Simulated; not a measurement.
ZnO under load (space group P6_3mc), PBEsol with spin-orbit coupling, rigid bands. Condition of this run: hydrostatic pressure -2 GPa (the target of the relaxation). Band gap 0.67 eV, N_c = 1.31e18 cm⁻³ and N_v = 7.71e19 cm⁻³ at 300 K, conductivity masses along x (a = (3.25, 0.00, 0.00) Å; b = (-1.62, 2.81, 0.00) Å; c = (0.00, 0.00, 5.24) Å) of 0.149 mₑ (electrons) and 1.87 mₑ (holes). Take k_BT = 0.02585 eV.

Problem. What thermal injection velocity √(2k_BT/πm) limits a ballistic channel along the direction named?

Solution. 1.39e7 cm/s for electrons and 3.93e6 cm/s for holes, a ratio of √(m_h/m_e) = 3.54, for dilute carriers.

Problem. Find the intrinsic carrier density and the intrinsic Fermi level.

Solution. n_i = √(N_c N_v) exp(−E_g/2k_BT) = 1.00e19 × exp(−12.96) = 2.4e13 cm⁻³. The level lies (k_BT/2) ln(N_v/N_c) = 53 meV from mid-gap (positive towards the conduction band). Each 0.1 eV added to the gap lowers n_i by a factor of 6.9.

Rigid bands with the computed gap, which PBEsol puts far below the real gap of ZnO: the real intrinsic density is lower by many orders of magnitude. Masses take one relaxation time for all states.
